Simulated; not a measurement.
rock salt CaO, (001) cell, strained to ZrC (held in plane at the lattice of ZrC): strain -2.53 and -2.53 % in plane, +1.53 % along the normal after relaxing.

```yaml
crystal:
  lattice:
    - [3.32992, 0.00000, 0.00000]
    - [0.00000, 3.32992, 0.00000]
    - [0.00000, 0.00000, 4.90501]
  atoms:
    - { symbol: Ca, position: [0.00000, 0.00000, 0.00000] }
    - { symbol: O, position: [0.50000, 0.50000, 0.00000] }
    - { symbol: Ca, position: [0.50000, 0.50000, 0.50000] }
    - { symbol: O, position: [0.00000, 0.00000, 0.50000] }
```

Levels used, each named beside its values: PBE (plane waves to 420 eV, PAW); HSE06 (plane waves to 420 eV, PAW). Geometries and values that name no level are of the first. Scalar-relativistic, without spin–orbit coupling; PBE gaps are too small against experiment. Its k-point mesh 9×9×6, Fermi–Dirac width 0.01 eV. HSE06 ran on meshes of its own (6×6×4); its edges and gaps are taken over the mesh and over extra points off it, mostly where PBE has its edges.

All levels ran on one geometry.

| level | mesh | gap (eV) | valence edge over the mean potential (eV) | conduction edge (eV) |
|---|---|---|---|---|
| PBE | 9×9×6 | 3.58 | 4.07 | 7.65 |
| HSE06 | 6×6×4 | ? | ? | ? |

Task: What belongs in the gaps?

Result: 
- HSE06, gap (eV): 5.25
- HSE06, valence edge over the mean potential (eV): 2.98
- HSE06, conduction edge (eV): 8.23
